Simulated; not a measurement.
Several settings converged on CaGe₂Pd₂ (I4mm, 5 atoms in the cell)

```yaml
crystal:
  lattice:
    - [-2.14381, 2.14381, 5.03078]
    - [2.14381, -2.14381, 5.03078]
    - [2.14381, 2.14381, -5.03078]
  atoms:
    - { symbol: Ca, position: [0.00497, 0.00497, 0.00000] }
    - { symbol: Ge, position: [0.37621, 0.37621, 0.00000] }
    - { symbol: Ge, position: [0.62379, 0.62379, 0.00000] }
    - { symbol: Pd, position: [0.75000, 0.25000, 0.50000] }
    - { symbol: Pd, position: [0.25000, 0.75000, 0.50000] }
```

Base method: PBEsol, default PAW files made with PBE (plane waves).

Base settings: basis.ecutwfc = 420 eV; kpoints.mp_grid.grid = 9 9 9; hamiltonian.xc = pbesol; hamiltonian.pseudopotentials = {kind: paw} (the program's default PAW files); scf.occupations.method = gaussian; scf.occupations.width = 0.1 eV.

The count of work is k-points × plane waves × bands × iterations; it is no time. Core times come from one kind of shared machine, to one figure; runs under 30 s give none.

**Shifted k-point meshes**

In this ladder: kpoints.mp_grid.shift = 0.5 0.5 0.5.

Only quantities that move along the ladder and can be compared are tabulated.

```tsv
kpoints.mp_grid.grid	free energy less the last step's (meV/atom)	pressure (GPa)	largest difference of a force vector from the last step's (eV/Å)	count of work / last
2 2 2	44.48	0.53	1.338	0.0048
4 4 4	-1.78	-0.42	0.103	0.018
6 6 6	0.81	-0.50	0.074	0.051
8 8 8	-0.62	-0.60	0.028	0.10
10 10 10	0.97	-0.51	0.005	0.18
13 13 13	-0.25	-0.55	0.015	0.36
19 19 19	0.00	-0.54	0.000	1.0
```

Coarsest kpoints.mp_grid.grid that holds the pressure within 0.05 GPa of the last step, with all finer ones: 10 10 10, at 0.18 of the last step's count of work; the step before is off by 0.06 GPa.

Coarsest kpoints.mp_grid.grid that holds the forces within 0.02 eV/Å: not settled: the last two steps still differ by 0.015 eV/Å, over half the tolerance, so the ladder does not show it.

Coarsest kpoints.mp_grid.grid that holds the free energy within 2 meV/atom of the last step, with all finer ones: 4 4 4, at 0.018 of the last step's count of work; the step before is off by 44 meV/atom.

**The width of Fermi-Dirac smearing**

In this ladder: kpoints.mp_grid.grid = 15 15 15; scf.occupations.method = fermi_dirac.

Narrow widths need finer meshes than wide ones, so the last steps can hold mesh noise.

Only quantities that move along the ladder and can be compared are tabulated; pressure and forces are left out, as mesh noise rules them at narrow widths.

```tsv
scf.occupations.width	free energy less the last step's (meV/atom)	energy extrapolated to zero width less the last step's (meV/atom)	core time / last (rough)
1 eV	-758.87	35.66	2
0.5 eV	-184.60	-9.54	1.0
0.3 eV	-64.88	-3.40	1
0.2 eV	-25.06	-0.81	1
0.1 eV	0.00	0.00	1
```

Widest scf.occupations.width that holds the energy extrapolated to zero width within 2 meV/atom of the last step, with all finer ones: 0.2 eV; the step before is off by 3.4 meV/atom.

Widest scf.occupations.width that holds the free energy within 5 meV/atom: not settled: the last two steps still differ by 25 meV/atom, over half the tolerance, so the ladder does not show it.

The extrapolation to zero width removes most of the smearing's effect on the energy.

**The mesh under tetrahedron occupations**

In this ladder: scf.occupations.method = tetrahedron; scf.occupations.width = default.

Only quantities that move along the ladder and can be compared are tabulated.

| kpoints.mp_grid.grid | free energy less the last step's (meV/atom) | largest difference of a force vector from the last step's (eV/Å) | count of work / last | core time / last (rough) |
|---|---|---|---|---|
| 5 5 5 | -2.00 | 0.115 | 0.029 | – |
| 6 6 6 | -2.17 | 0.046 | 0.047 | – |
| 7 7 7 | 0.33 | 0.062 | 0.062 | – |
| 11 11 11 | 0.14 | 0.009 | 0.20 | 0.2 |
| 16 16 16 | 0.02 | 0.003 | 0.54 | 0.4 |
| 20 20 20 | 0.00 | 0.000 | 1.0 | 1 |

Coarsest kpoints.mp_grid.grid that holds the forces within 0.01 eV/Å of the last step, with all finer ones: 11 11 11, at 0.20 of the last step's count of work and about 0.2 of the last step's time; the step before is off by 0.062 eV/Å.

Coarsest kpoints.mp_grid.grid that holds the free energy within 1 meV/atom of the last step, with all finer ones: 7 7 7, at 0.062 of the last step's count of work; the step before is off by 2.2 meV/atom.

Two neighbours can agree and both be off: 5 5 5 and 6 6 6 differ by only about 0.2 meV/atom in the free energy, yet lie 2.0 and 2.2 meV/atom from the last step.

On the base run: the starting cell comes from a database of computed structures (which also holds hypothetical and non-ambient phases and stackings), without a prior relaxation at this level. Its lattice was rescaled by up to half a per cent. One atom was moved a little off its site on purpose. Spin polarisation is off. The program's pressure includes its estimate of the finite-basis (Pulay) stress.

Left out of this page: 2 runs of the series outside the window shown, repeating another row's setting, or not comparable.

Keys are those of the program.
